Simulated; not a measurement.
Worked example: self-consistent single point of AlInSb2 (P-4m2, 4 atoms in the cell) in the unnamed code.

Method of the run: HSE06, default PAW files made with PBE (plane waves; the unnamed code).

```
CELL_PARAMETERS angstrom
      4.40388     0.00000     0.00000
      0.00000     4.40388     0.00000
      0.00000     0.00000     6.20470
ATOMIC_POSITIONS crystal
  Al 0.00000 0.00000 0.00000
  In 0.50000 0.50000 0.50000
  Sb 0.00000 0.50000 0.23337
  Sb 0.50000 0.00000 0.76663
```

Reference input (self-consistent single point, DFT, PBE0, plane waves, default PAW files made with PBE): basis.ecutwfc = 420 eV; kpoints.mp_grid.grid = 3 3 3; hamiltonian.xc = pbe0; hamiltonian.pseudopotentials = {kind: paw} (the program's default PAW files); scf.occupations.method = gaussian; scf.occupations.width = 0.05 eV. This run's input differs from it in these lines:

Unnamed-code input:
```diff
@@ -16,3 +16,3 @@
 hamiltonian:
-  xc: pbe0
+  xc: hse06
   pseudopotentials: { kind: paw }
```

Output, abridged:

```
   [... inner SCF lines left out ...]
SCF 1 stopped early in 4 iterations: F = -19104.371089 eV  dr2 = 1.16e-5
Functional: x = pbe(κ = 0.804, μ = 0.2195149727645171) + 0.25 (exact − pbe) at short range (hse, ω = 0.20786987370883472 Å⁻¹), c = pbe(β = 0.06672455060314922); HSE06 as pw.x's `hse` composes it (authors' and Libxc's form: `xc: wpbeh`)
Exchange kernel: α = 0.2500, screened, ω = 0.2079 Å⁻¹, Wigner–Seitz truncation, v(0) = 1017.7360 eV·Å³, q-mesh 3×3×3, nearest image of the exchange supercell L = 13.21 Å, pair-density grid 24×24×27, without the augmentation charges, whose exchange [...]
   [... lines left out ...]
hybrid outer 2: dexx = +5.746e-7 eV, tail = 9.82e-9 eV, Δε = 9.24e-4 eV (about 2.23e-5 eV left of the loop's levels), ΔF = 1.11e-2 eV/Å (tail 1.16e-3)
Exchange kernel: α = 0.2500, screened, ω = 0.2079 Å⁻¹, Wigner–Seitz truncation, v(0) = 1017.7360 eV·Å³, q-mesh 3×3×3, nearest image of the exchange supercell L = 13.21 Å, pair-density grid 24×24×27, without the augmentation charges, whose exchange [...]
SCF 4 converged in 2 iterations: F = -19117.635446 eV  dr2 = 1.32e-10
hybrid outer 3: dexx = +1.949e-10 eV, tail = 2.86e-10 eV, Δε = 3.66e-5 eV (about 9.22e-6 eV left of the loop's levels), ΔF = 9.73e-5 eV/Å (tail 1.45e-4)
hybrid SCF converged: 3 outer / 13 inner (+4 warm-up), last move |dexx| = 1.95e-10 eV, tail = 2.86e-10 eV
Stability not checked (fock_operator)
Free energy (F): -19117.635446 eV
Frozen-core exchange: fock
Internal energy: -19117.635446 eV  (E = F + TS)
E sigma→0 (E₀):  -19117.635446 eV
Fermi energy:    7.931758 eV
--- Forces (eV/Å), atoms counted from 1 ---
  atom   1  Al    -0.00000000     0.00000000     0.00000000
  atom   2  In    -0.00000000     0.00000000     0.00000000
  atom   3  Sb     0.00000000     0.00000000    -0.13760568
  atom   4  Sb     0.00000000     0.00000000     0.13760568
--- Stress (GPa, compression-positive) ---
        4.415382       0.000000      -0.000000
        0.000000       4.415382       0.000000
       -0.000000       0.000000       2.891110
  P = ⅓ Tr σ = 3.9073 GPa (39.073 kbar)
  The stress holds the Pulay correction. Without it, at fixed plane waves, as pw.x and ABINIT print it: P = 3.8698 GPa
```

The run converged, with 17 iterations in all over 4 SCF loops. Against the reference run the pressure goes from 3.79 to 3.91 GPa, the largest force goes from 0.125 to 0.138 eV/Å and the gap on the mesh goes from 2.388 to 1.737 eV.

The starting cell comes from a database of computed structures (which also holds hypothetical and non-ambient phases and stackings), without a prior relaxation at this level. Its lattice was rescaled by a random factor within 2.5 % of one. Spin-orbit coupling is off. With a pressure of about 4 GPa the cell is away from its equilibrium volume at this level. The unnamed code's pressure includes its estimate of the finite-basis (Pulay) stress.

Cost on one core of a shared machine: roughly 30 s.
